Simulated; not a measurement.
## One base run on a (100) slab of CuCl (cut from a parent of space group no. 216; 8 atoms in the cell) and variants with one or two settings moved

```yaml
crystal:
  lattice:
    - [3.80862, 0.00000, 0.00000]
    - [-3.80862, 3.80862, 0.00000]
    - [0.00000, 0.00000, 19.46750]
  atoms:
    - { symbol: Cl, position: [0.50000, 0.00000, 0.25684] }
    - { symbol: Cl, position: [0.50000, 0.50000, 0.39579] }
    - { symbol: Cl, position: [0.50000, 0.00000, 0.53474] }
    - { symbol: Cl, position: [0.50000, 0.50000, 0.67369] }
    - { symbol: Cu, position: [0.00000, 0.00000, 0.46526] }
    - { symbol: Cu, position: [0.00000, 0.50000, 0.32631] }
    - { symbol: Cu, position: [0.00000, 0.00000, 0.74316] }
    - { symbol: Cu, position: [0.00000, 0.50000, 0.60421] }
```

Base run A: the program with PBE, PAW files, self-consistent single point.

Its settings: basis.ecutwfc = 420 eV; kpoints.mp_grid.grid = 7 7 1; hamiltonian.xc = pbe; hamiltonian.pseudopotentials = {kind: paw} (the program's default PAW files); scf.occupations.method = methfessel_paxton; scf.occupations.width = 0.1 eV; efield.axis = 3; efield.dipole_correction = true.

The starting cell has typed, rounded lattice constants, without a prior relaxation at this level. The slab is cut from that crystal, and its faces are unrelaxed. It is polar, with one face of Cl and the other of Cu, and comes out metallic in run A, though bulk CuCl is a semiconductor. Its lattice was rescaled in the plane by a random factor within 2.5 % of one. Spin polarisation is off in all runs but D, so the others cannot reach a magnetic state. Run D differs from A only in spin and ends slightly lower, which points to a weakly magnetic state below the non-magnetic one of run A. In the base run, forces exceed 1 eV/Å. They sum to 0.0007 eV/Å over the atoms instead of zero, so the last digit of the largest forces below is uncertain.

ΔF is the free energy per atom less that of run A. A dash stands where there is no value to compare (another energy zero or no entropy term, no result, no spin, no clean gap, or a mesh too coarse for one). Total energies depend on the potentials, the functional and any Hubbard or dispersion term, so they are compared only between runs that share all of them.

These are the values that this program gave, and no reference: magnetic slabs can end in a higher state.

| run | change | ΔF (meV/atom) | largest force (eV/Å) | k-points |
|---|---|---|---|---|
| A | base | 0.00 | 1.211 | 16 |
| B | scf.occupations.width: 0.1 eV → 0.3 eV | -0.67 | 1.195 | 16 |
| C | scf.occupations.method: methfessel_paxton → cold | 0.38 | 1.202 | 16 |
| D | parallel starting moments (0 0 0 0 0.05 0.05 0.05 0.05 μB); magnetization.spin_polarized: default → true | -0.61 | 1.198 | 16 |
| E | kpoints.mp_grid.grid: 7 7 1 → 6 6 1; kpoints.mp_grid.shift: default → 0.5 0.5 0 | -0.71 | 1.236 | 12 |
| F | hamiltonian.hubbard.sites: default → [{species: Cu, l: d, u_eff: 1.0}] eV; hamiltonian.hubbard.projectors: default → ortho-atomic [PBE+U] | – | 1.185 | 16 |
| G | crystal.symmetry.detect: default → false | 0.00 | 1.211 | 25 |
| H | accuracy: default → high | 0.00 | 1.211 | 16 |

Run B against A: The free energy hardly moves (within 1 meV/atom) and the largest force goes from 1.211 to 1.195 eV/Å.

Run F against A: The largest force goes from 1.211 to 1.185 eV/Å.

Run E against A: The free energy hardly moves (within 1 meV/atom) and the largest force goes from 1.211 to 1.236 eV/Å.

Keys are those of the program.
